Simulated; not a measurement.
# A computed series for Mg2Si: response to strain and stress

Consider Mg$_{2}$Si (space group Fm-3m, No. 225).

```xyz
3
Lattice="0.0000 3.1824 3.1824 3.1824 0.0000 3.1824 3.1824 3.1824 0.0000" Properties=species:S:1:pos:R:3 pbc="T T T"
Si     0.0000     0.0000     0.0000
Mg     1.5912     1.5912     1.5912
Mg     4.7736     4.7736     4.7736
```

Cartesian axes are those of the cell as printed.

Strains are applied to the cell and any free atomic positions relax; under biaxial strain the out-of-plane vector relaxes too; under stress the whole cell relaxes.

Level of theory: PBE (PAW, without spin-orbit coupling).

Only one of these has no band gap. Which?
A. tensor shear ε_xy = −0.46 %
B. isotropic strain −3.79 %
C. isotropic strain −0.34 %
D. biaxial strain +4.14 %, plane normal [111], relaxed out of plane
E. uniaxial stress, 5 GPa tension along x

D, biaxial strain +4.14 %, plane normal [111], relaxed out of plane. Computed: uniaxial stress, 5 GPa tension along x: 0.09 eV; tensor shear ε_xy = −0.46 %: 0.18 eV; isotropic strain −0.34 %: 0.21 eV; isotropic strain −3.79 %: 0.07 eV; biaxial strain +4.14 %, plane normal [111], relaxed out of plane: zero

The mesh was chosen for an insulator and is coarse for the gapless case. Stability under load was not tested beyond the relaxation. The final runs are not spin-polarised. The zero or small gap of Mg2Si can change with the level of theory.
